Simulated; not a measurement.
## TiCo: thickness series

Base system: TiCo in the CsCl type structure (space group Pm-3m, No. 221; ferromagnetic in this calculation, though the real compound is paramagnetic).

```yaml
crystal:
  lattice:
    - [2.94054, 0.00000, 0.00000]
    - [0.00000, 2.94054, 0.00000]
    - [0.00000, 0.00000, 2.94054]
  atoms:
    - { symbol: Ti, position: [0.00000, 0.00000, 0.00000] }
    - { symbol: Co, position: [0.50000, 0.50000, 0.50000] }
```

Cartesian axes are those of the cell as printed.

Free-standing slabs (2 atom(s) a layer) normal to [110] with 15 Å of vacuum; in-plane cell held at bulk.

All numbers come from an electronic-structure code, PBEsol, PAW, cutoff 420 eV, no spin-orbit coupling.

Task: Only one of these ends up magnetic. Which?
(A) 5 layers
(B) 3 layers
(C) 4 layers
(D) 6 layers

Result: D, 6 layers. Computed: 4 layers: non-magnetic; 5 layers: non-magnetic; 6 layers: ferromagnetic; 3 layers: non-magnetic

The magnetic state is the one reached from the starting moments; the real material's order can differ, and small cells can't hold many antiferromagnetic ones. Whether these cells are dynamically stable was not tested. The moments seeded on Co vanished in the slabs of 3, 4 and 5 layers. In the slab of 6 layers they survived inside, though reduced, and vanished on the surface Co.
